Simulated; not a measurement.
## ScF3: pressure series

Take ScF3 in the ReO3 type structure (space group Pm-3m, No. 221) as the base.

```
CELL_PARAMETERS angstrom
      4.02048     0.00000     0.00000
      0.00000     4.02048     0.00000
      0.00000     0.00000     4.02048
ATOMIC_POSITIONS crystal
  Sc 0.00000 0.00000 0.00000
  F  0.00000 0.00000 0.50000
  F  0.50000 0.00000 0.00000
  F  0.00000 0.50000 0.00000
```

Cell and atoms are relaxed at each pressure.

Levels (PAW): PBEsol (420 eV, no SOC); HSE06 (420 eV, no spin-orbit coupling).

Band gaps by level, all at the geometries relaxed with PBEsol:

```tsv
case	PBEsol	HSE06
base	6.26 eV	8.84 eV
pressure −2 GPa	6.15 eV	(withheld)
pressure −1 GPa	6.21 eV	8.78 eV
pressure 1.5 GPa	6.34 eV	8.92 eV
pressure 3 GPa	6.41 eV	9.00 eV
pressure 5 GPa	6.50 eV	(withheld)
pressure 7.5 GPa	6.60 eV	(withheld)
pressure 10 GPa	6.70 eV	(withheld)
```

Task: What belongs in the blanks?

Result: 
- pressure −2 GPa, HSE06: 8.72 eV
- pressure 5 GPa, HSE06: 9.10 eV
- pressure 7.5 GPa, HSE06: 9.21 eV
- pressure 10 GPa, HSE06: 9.32 eV

Single points use the geometry relaxed with PBEsol. HSE06 gaps are upper bounds (no full band path). Load acts through the strain it causes; cell and atoms are relaxed under it. Stability against distortions was not tested. Competing high-pressure phases were not computed. The base started in R32 and relaxed to Pm-3m at this level. All final runs are without spin polarisation.
